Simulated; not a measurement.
Terminations of the (111)A surface of 3C silicon carbide (Si plane on top), measured from the surface 'H on every top atom'. Atoms come from or go to: B: alpha boron, C: graphite, H: ½ H2(g), Sb: rhombohedral Sb, Si: silicon, Sn: beta tin. ΔE is the energy of forming the row's surface from that one (negative: more stable at these reservoirs); the vacuum level's shift is aligned on the shared bottom. No zero-point or thermal terms. These are constructed structures in small cells; real faces may alloy, dewet or reconstruct in larger ones, and not all known structures of the face are among them. Slabs of about 10 Å, Fermi-Dirac smearing of 0.025 eV. Bottom of the slabs: H caps. Relaxed from the named starts with such symmetry as they have, on meshes of like density; energies extrapolated to zero smearing; spin only where a row says so; no spin-orbit coupling, no U. Brackets mark spin-polarised runs, whose order is one that fits the cell. Where a second, spin-polarised start was run, the lower counts. A dash marks a value that is undefined for that row (no clear gap, or no work function of a gapped slab) or was not read reliably on its mesh.

Calculation: PBE (plane waves to 420 eV, PAW).

```json
[
 {"surface": "2x2 cell from a buckled start [spin, 4.0 μB a cell]", "atoms added per 1x1": "-1 H", "ΔE per 1x1 (eV)": "1.50", "slab gap (eV)": "–", "shift of the vacuum level (eV)": "0.30", "work function (eV)": "–"},
 {"surface": "(√3x√3)R30° Sn adatom at H3 [spin start, no net moment]", "atoms added per 1x1": "-1 H, +0.333 Sn", "ΔE per 1x1 (eV)": "1.08", "slab gap (eV)": "–", "shift of the vacuum level (eV)": "-0.42", "work function (eV)": "4.44"},
 {"surface": "(√3x√3)R30° Si adatom at H3 [spin start, no net moment]", "atoms added per 1x1": "-1 H, +0.333 Si", "ΔE per 1x1 (eV)": "1.32", "slab gap (eV)": "–", "shift of the vacuum level (eV)": "0.04", "work function (eV)": "4.82"},
 {"surface": "2x2 Si vacancy", "atoms added per 1x1": "-1 H, -0.25 Si", "ΔE per 1x1 (eV)": "2.09", "slab gap (eV)": "–", "shift of the vacuum level (eV)": "-1.25", "work function (eV)": "–"},
 {"surface": "(√3x√3)R30° Sb adatom at T4", "atoms added per 1x1": "-1 H, +0.333 Sb", "ΔE per 1x1 (eV)": "?", "slab gap (eV)": "1.60", "shift of the vacuum level (eV)": "-0.14", "work function (eV)": "–"},
 {"surface": "relaxed from the ideal Si-terminated 1x1 [spin, 1.0 μB a cell]", "atoms added per 1x1": "-1 H", "ΔE per 1x1 (eV)": "1.50", "slab gap (eV)": "–", "shift of the vacuum level (eV)": "0.30", "work function (eV)": "–"},
 {"surface": "(√3x√3)R30° B adatom at H3", "atoms added per 1x1": "+0.333 B, -1 H", "ΔE per 1x1 (eV)": "1.81", "slab gap (eV)": "0.99", "shift of the vacuum level (eV)": "-0.21", "work function (eV)": "–"},
 {"surface": "2x2 C adatom at T4", "atoms added per 1x1": "+0.25 C, -1 H", "ΔE per 1x1 (eV)": "1.69", "slab gap (eV)": "–", "shift of the vacuum level (eV)": "0.39", "work function (eV)": "–"},
 {"surface": "(√3x√3)R30° Sb adatom at H3", "atoms added per 1x1": "-1 H, +0.333 Sb", "ΔE per 1x1 (eV)": "0.81", "slab gap (eV)": "1.38", "shift of the vacuum level (eV)": "-0.08", "work function (eV)": "–"},
 {"surface": "Si trimer, 2x2", "atoms added per 1x1": "-1 H, +0.75 Si", "ΔE per 1x1 (eV)": "1.51", "slab gap (eV)": "–", "shift of the vacuum level (eV)": "0.85", "work function (eV)": "5.56"},
 {"surface": "2x2 Si adatom at T4", "atoms added per 1x1": "-1 H, +0.25 Si", "ΔE per 1x1 (eV)": "1.22", "slab gap (eV)": "–", "shift of the vacuum level (eV)": "-0.27", "work function (eV)": "–"},
 {"surface": "2x2 Si adatom at T1", "atoms added per 1x1": "-1 H, +0.25 Si", "ΔE per 1x1 (eV)": "?", "slab gap (eV)": "–", "shift of the vacuum level (eV)": "0.61", "work function (eV)": "–"}
]
```

### Question
Complete the blanks.

### Answer

- (√3x√3)R30° Sb adatom at T4, ΔE per 1x1 (eV): 0.69
- 2x2 Si adatom at T1, ΔE per 1x1 (eV): 1.79
